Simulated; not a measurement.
Consider NaCl in the rock salt structure (space group Fm-3m, No. 225; a = 5.6955 Å). Axes: x, y, z lie along the cube axes.

The values are results of PBE, spin-orbit coupling left out, not measurements.

For the base:

* **Band gap**: 5.00 eV

One thing is altered: the cell is compressed by 1.50 % along z with no lateral relaxation; the atoms relax in the strained cell.

Question: Estimate the effect on the energy relative to the base and band gap.

Answer: The energy increases by 0.8 meV/atom; the band gap increases by 0.05 eV to 5.05 eV.

No phonon test of stability was made.
